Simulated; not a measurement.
We consider L1₀ (CuAu-type) CoPt, described by RPBE (plane waves, PAW).

Input:

Input:
```yaml
crystal:
  lattice:
    - [2.7119791074, 0.0, 0.0]
    - [0.0, 2.7119791074, 0.0]
    - [0.0, 0.0, 3.763482158]
  atoms:
    - { symbol: Co, position: [0.0, 0.0, 0.0], spin: 2.0 }
    - { symbol: Pt, position: [0.5, 0.5, 0.5], spin: 0.0 }
basis:
  ecutwfc: 520
  ecutrho_ratio: 4
  xc_grid: 2
kpoints:
  mp_grid: { grid: [20, 20, 16] }
hamiltonian:
  xc: rpbe
  dispersion: none
  pseudopotentials: { kind: paw }
scf:
  occupations: { method: fermi_dirac, width: 0.05 }
  convergence: { dr2_threshold: 0.0000000002 }
output:
  forces: true
  stress: true
  eigenvalues: true
magnetization:
  spin_polarized: true
```

From the output:

```
Crystal: 2 atoms, lattice volume = 27.680 Å³
Basis set: ecut = 520 eV, 725 PW (Γ), exchange–correlation on 48×48×60 points (8 copies of the dense FFT grid, shifted against one another)
Bands: 23, of which v1, the nominal top of the filled ones, is band 18 counted from 1 (17 counted from 0)
Symmetry: 16 space group operations
Space group: P4/mmm (ITA 123), of the structure as read, at distance tolerance 3.0e-5 Å
k-points: 594 of 6400
Initial density: superposition of atomic densities (chi_scale 0.1, normalization cell)
Functional: x = rpbe, c = pbe(β = 0.06672455060314922)
SCF 1 converged in 15 iterations: F = -17668.044271 eV  dr2 = 5.67e-11
SCF converged after 15 iterations
Magnetization: 2.3295 μB (18.6648 up, 16.3352 down)
Free energy (F): -17668.044271 eV
Internal energy: -17668.026614 eV  (E = F + TS)
E sigma→0 (E₀):  -17668.035442 eV
Fermi energy:    20.066733 eV
--- Forces (eV/Å), atoms counted from 1 ---
  atom   1  Co    -0.00000000    -0.00000000     0.00000000
  atom   2  Pt     0.00000000     0.00000000     0.00000000
--- Stress (GPa, compression-positive) ---
        0.011868       0.000000       0.000000
        0.000000       0.011868       0.000000
        0.000000       0.000000       0.018034
  P = ⅓ Tr σ = 0.0139 GPa (0.139 kbar)
```

The PAW data were made under PBE.
